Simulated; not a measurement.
Starting structure for CO on the 1x1 (100) surface of rock-salt TiC (cut with top plane C + Ti), one in a 1x1 cell, started at the site 'top C'.

Host crystal: rock-salt TiC, a metal or without a clear band gap (PBE).

```yaml
crystal:
  lattice:
    - [3.06391, 0.00000, 0.00000]
    - [0.00000, 3.06391, 0.00000]
    - [0.00000, 0.00000, 25.50000]
  atoms:
    - { symbol: C, position: [0.00000, 0.00000, 0.37102] }
    - { symbol: Ti, position: [0.50000, 0.50000, 0.37574] }
    - { symbol: C, position: [0.50000, 0.50000, 0.45751] }
    - { symbol: Ti, position: [0.00000, 0.00000, 0.45820] }
    - { symbol: C, position: [0.00000, 0.00000, 0.54249] }
    - { symbol: Ti, position: [0.50000, 0.50000, 0.54180] }
    - { symbol: C, position: [0.50000, 0.50000, 0.62898] }
    - { symbol: Ti, position: [0.00000, 0.00000, 0.62426] }
    - { symbol: C, position: [0.50000, 0.50000, 0.70271] }
    - { symbol: O, position: [0.50000, 0.50000, 0.74781] }
```

Method: PBE (plane waves to 420 eV, PAW).

Set-up: 10 atoms, 6.6 Å thick at the start under the adsorbate (thin: gaps and levels are the slab's own); mesh 10x10x1; 0.1 eV smearing; dipole correction on; 4 atoms held, the rest relaxed; symmetry of the start imposed; no spin, no spin-orbit, no U, no dispersion correction. Held atoms (counted from 1): 1, 2, 3, 4.

### Question
Which atoms move most when this structure relaxes, how far, and what energy is gained?

### Answer
the energy falls by 2.04 eV. At the end it is bonded to C. In PBE it is, or lies within 0.03 eV of, the lowest of the starts that converged. Moves over a fifth of the largest (Å, atoms counted from 1):

```tsv
atom	Δx	Δy	Δz
C9	0.00	0.00	-0.37
O10	0.00	0.00	-0.34
C7	0.00	0.00	0.16
Ti8	0.00	0.00	-0.09
```

Path of the relaxation:

| step | E − E_final (eV) | largest force component (eV/Å) |
|---|---|---|
| 1 | 2.040 | 4.274 |
| 2 | 1.243 | 5.763 |
| 3 | 0.153 | 4.822 |
| 4 | 0.032 | 1.506 |
| 5 | 0.002 | 0.433 |
| 6 | 0.000 | 0.064 |
| 7 | 0.000 | 0.020 |
